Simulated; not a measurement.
wurtzite GaN, (10-10) cell, strained to AlN (held in plane at the lattice of AlN): strain -2.73 and -4.30 % in plane, +2.30 % along the normal after relaxing.

```
CELL_PARAMETERS angstrom
      3.13023     0.00000     0.00000
      0.00000     5.01815     0.00000
      0.00000     0.00000     5.70205
ATOMIC_POSITIONS crystal
  Ga 0.00000 0.99566 0.99856
  N  0.00000 0.38034 0.99504
  Ga 0.50000 0.49566 0.16811
  N  0.50000 0.88034 0.17163
  Ga 0.50000 0.99566 0.49856
  N  0.50000 0.38034 0.49504
  Ga 0.00000 0.49566 0.66811
  N  0.00000 0.88034 0.67163
```

Values marked by level come from PBE (plane waves to 420 eV, PAW); r2SCAN (plane waves to 500 eV, PAW); PBE with spin-orbit coupling (plane waves to 420 eV, PAW); HSE06 (plane waves to 420 eV, PAW); HSE06 with spin-orbit coupling (plane waves to 420 eV, PAW). Geometries and values that name no level are of the first. Values not marked SOC have no spin–orbit coupling; PBE gaps are too small against experiment. Its k-point mesh 10×6×6, Fermi–Dirac width 0.01 eV. HSE06 ran on meshes of its own (6×4×4, 5×4×3); its edges and gaps are taken over the mesh and over extra points off it, mostly where PBE has its edges.

All levels ran on one geometry.

| level | mesh | gap (eV) | valence edge over the mean potential (eV) | conduction edge (eV) |
|---|---|---|---|---|
| PBE | 10×6×6 | 1.94 | 4.72 | 6.66 |
| r2SCAN | 10×6×6 | 2.35 | 4.45 | 6.80 |
| HSE06 | 6×4×4 | [?] | [?] | [?] |
| PBE+SOC | 10×6×6 | 1.94 | 4.72 | 6.66 |
| HSE06+SOC | 5×4×3 | [?] | [?] | [?] |

Q: Fill in the missing entries.

A: 
- HSE06, gap (eV): 3.21
- HSE06, valence edge over the mean potential (eV): 3.88
- HSE06, conduction edge (eV): 7.10
- HSE06+SOC, gap (eV): 3.21
- HSE06+SOC, valence edge over the mean potential (eV): 3.89
- HSE06+SOC, conduction edge (eV): 7.10
